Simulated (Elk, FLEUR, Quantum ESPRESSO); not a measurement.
Code comparison for CeSi₂Cu₂ (I4/mmm, 5 atoms in the cell)

Self-consistent single point.

```yaml
crystal:
  lattice:
    - [1.99646, -1.99646, 4.81758]
    - [1.99646, 1.99646, 4.81758]
    - [-1.99646, -1.99646, 4.81758]
  atoms:
    - { symbol: Ce, position: [0.00000, 0.00000, 0.00000], spin: 1.0 }
    - { symbol: Si, position: [0.00000, 0.62151, 0.62151] }
    - { symbol: Si, position: [0.00000, 0.37849, 0.37849] }
    - { symbol: Cu, position: [0.50000, 0.75000, 0.25000] }
    - { symbol: Cu, position: [0.50000, 0.25000, 0.75000] }
```
(The spins are starting values, not results.)

All programs got the same cell, k-point mesh and kind of occupations, and the same starting moments (in Quantum ESPRESSO's words: occupations = smearing; smearing = gaussian; degauss = 0.0073499 Ry; nspin = 2; K_POINTS = automatic 6 6 6 0 0 0); potentials, basis and cutoffs are each program's usual ones.

```
code                                                                                                          model  largest force (eV/Å)  size of the net moment (μB/atom)           cutoff
----------------  -------------------------------------------------------------------------------------------------  --------------------  --------------------------------  ---------------
Quantum ESPRESSO                                               PBEsol, SSSP 1.1.2 efficiency (PBE) pseudopotentials                 0.085                              0.04            50 Ry
Elk               PBEsol, all-electron FP-LAPW, Elk's shipped species files, APW+lo basis with extra local orbitals                     –                              0.00       rgkmax 7.5
FLEUR                                               PBEsol, all-electron FLAPW (FLEUR), scalar-relativistic valence                 0.072                              0.00  Kmax 3.9 1/bohr
```

A dash marks a value that a program does not give, or that is left out as unsure.

The spread over the programs that give each value: largest force within 0.013 eV/Å; size of the net moment within 0.04 μB/atom.

The starting cell comes from a database of computed structures (which also holds hypothetical and non-ambient phases and stackings), without a prior relaxation at this level. Its lattice was rescaled by a random factor within 2.5 % of one. On Quantum ESPRESSO's run: Spin-orbit coupling is off. The moments shrank to a small part of their start, a low-spin state that need not be the lowest. The f electrons are in the valence without U or exact exchange, which can misplace them near the Fermi level. Spin-orbit terms, which matter for f shells, are left out. In the base run, with a pressure of about 3 GPa the cell is away from its equilibrium volume at this level.

Task: Why do the programs differ, and what cannot be compared?

Result: The programs ended in different magnetic states: Quantum ESPRESSO keeps a small moment on Ce, while Elk and FLEUR lose theirs. The forces of Quantum ESPRESSO and FLEUR thus belong to different states, and which state is lower was not tested. Differences can also come from the potentials, where these differ, and from what each basis and cutoff leave unconverged. The valence holds different numbers of electrons (Quantum ESPRESSO 58, FLEUR 42). The zero of total energies and Fermi levels follows the potentials and each program's conventions, so they are not compared here. Elk and FLEUR treat all electrons, but the usual bases taken here (sphere radii, linearisation, local orbitals, empty states) were not tested for convergence, so the values are no reference for the others. Site moments depend on each program's spheres or projections; the total moment of the cell does not.

Left out of this page: unnamed code (with a known weakness of the program).
